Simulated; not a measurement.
# SiH4 on the (0001) surface of alpha quartz (every outer O closed by H; a constructed slab, bottom: O), one in a cell of 22 Å², started at the site 'top H #2'

Host crystal: alpha quartz, with a band gap (PBE, scalar-relativistic without spin-orbit coupling).

These are PBE with D3(BJ) dispersion (plane waves to 420 eV, PAW) values and carry that method's errors.

Slab: 26 atoms, 9.4 Å thick at the start with caps and adatoms under the adsorbate (thin: gaps and levels are the slab's own); k 5x5x1, smearing 0.01 eV, dipole-corrected; 10 atoms held, the rest relaxed; no symmetry held; no spin, no spin-orbit, no U. At the end no host atom lies within bonding distance. In D3-corrected PBE it is, or lies within 0.03 eV of, the lowest of the starts that converged.

The adsorption energy against SiH4(g) is -0.23 eV. The gap of the slab on its k-mesh is 5.57 eV and the highest filled level below the top vacuum level comes out as 8.08 eV. The change of the step from the bottom to the top vacuum level, against the clean slab is 0.13 eV and the energy released by relaxation is 0.55 eV. The height of the binding atom over the mean of the host atoms within 0.3 Å of the top one is 3.165 Å and the nearest host atoms of the binding atom is H at 3.30 Å, O at 3.31 Å, H at 3.97 Å. The largest move of a host atom is 0.13 Å. The caution is the clean host was not checked against rearrangement in a larger or rattled cell and the note comes out as in the relaxation the adsorbate left its starting site by 0.7 Å. The cost comes out as around 13 core-minutes (rough).

A negative adsorption energy means that the adsorbate is more stable on the surface than in its reference.
